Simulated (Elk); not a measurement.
Input and output of a self-consistent single point for BeO (P6_3mc, 8 atoms in the cell) (Elk).

Level of theory: PBE, all-electron FP-LAPW, Elk's shipped species files, APW+lo basis with extra local orbitals in Elk.

The change in words: lattice scaled by 0.98. Reference geometry:
```
CELL_PARAMETERS angstrom
      2.74366     0.00000     0.00000
     -1.37183     2.37608     0.00000
      0.00000     0.00000     8.98205
ATOMIC_POSITIONS crystal
  Be 0.00000 0.00000 0.00000
  Be 0.00000 0.00000 0.50000
  Be 0.66667 0.33333 0.75018
  Be 0.33333 0.66667 0.25018
  O  0.00000 0.00000 0.81216
  O  0.00000 0.00000 0.31216
  O  0.66667 0.33333 0.56329
  O  0.33333 0.66667 0.06329
```

Reference input (self-consistent single point, DFT, PBE, all-electron FP-LAPW, Elk's shipped species files, APW+lo basis with extra local orbitals): xctype = 20; rgkmax = 8; stype = 0; swidth = 0.00999582 Ha; ngridk = 7 7 2; gmaxvr = 14 1/bohr; nxlo = 2; lorbcnd = true; lmaxi = 2. This run's input differs from it in these lines:

```diff
@@ -28,5 +28,5 @@
 avec
-    5.1847738397   -0.0000000700    0.0000000000
-   -2.5923868592    4.4901458931    0.0000000000
-    0.0000000000    0.0000000000   16.9736202069
+    5.0810782565   -0.0000003936    0.0000000000
+   -2.5405387874    4.4003430456    0.0000000000
+    0.0000000000    0.0000000000   16.6341479161
```

The program printed (abridged):

```
│ Self-consistent loop started │
│ Loop number : 1 │
 total energy                :     -373.530893411
│ Loop number : 2 │
 total energy                :     -373.290775912
RMS change in Kohn-Sham potential (target) :    8.166122182     (  0.1000000000E-05)
Absolute change in total energy (target)   :   0.2401174988     (  0.1000000000E-03)
│ Loop number : 3 │
 total energy                :     -369.933078860
RMS change in Kohn-Sham potential (target) :    6.059455067     (  0.1000000000E-05)
Absolute change in total energy (target)   :    3.417726426     (  0.1000000000E-03)
│ Loop number : 4 │
   [... lines left out ...]
Absolute change in total energy (target)   :   0.3924947299E-03 (  0.1000000000E-03)
│ Loop number : 14 │
 total energy                :     -360.755267837
RMS change in Kohn-Sham potential (target) :   0.5686325934E-06 (  0.1000000000E-05)
Absolute change in total energy (target)   :   0.1034794704E-03 (  0.1000000000E-03)
│ Loop number : 15 │
 total energy                :     -360.755264770
RMS change in Kohn-Sham potential (target) :   0.3283010114E-06 (  0.1000000000E-05)
Absolute change in total energy (target)   :   0.2893718852E-04 (  0.1000000000E-03)
Convergence targets achieved

│ Loop number : 16 │

Energies :
 Fermi                       :     0.202191559897
 total energy                :     -360.755262220

Density of states at Fermi energy :   0.8611833780E-07
 (states/Hartree/unit cell)

Estimated indirect band gap :   0.2798624025
 from k-point      1 to k-point      1
Estimated direct band gap   :   0.2798624025
 at k-point      1

Charges :
 core                        :    16.00000000
 valence                     :    32.00000000
 interstitial                :    9.122732450
 muffin-tins (core leakage)
  species :    1 (Be)
   atom    1                 :    2.598458825     (  0.4676494156E-02)
   atom    2                 :    2.598458825     (  0.4676494156E-02)
   atom    3                 :    2.606508061     (  0.4686700989E-02)
   [... lines left out ...]
   atom    2                 :    7.116658565     (  0.2538373802E-06)
   atom    3                 :    7.117008325     (  0.2538402717E-06)
   atom    4                 :    7.117008325     (  0.2538402717E-06)
 total in muffin-tins        :    38.87726755
 total calculated charge     :    47.98955284
 total charge                :    48.00000000
 error                       :   0.1044715724E-01

│ Self-consistent loop stopped │
```

The run converged in 16 iterations. The count includes the last loop, which Elk runs after its targets are met. Against the reference run the gap on the mesh goes from 7.009 to 7.615 eV.

The starting cell was generated: these elements placed on a structure prototype, without a prior relaxation; it need not be a known phase or ordering of this composition. Its lattice was rescaled by a random factor within 2.5 % of one. For this run, on top of that: lattice scaled by 0.98. Values depend on the basis (sphere radii, cutoffs, local orbitals), which need not be converged.

Cost on one core of a shared machine: roughly 7 min.
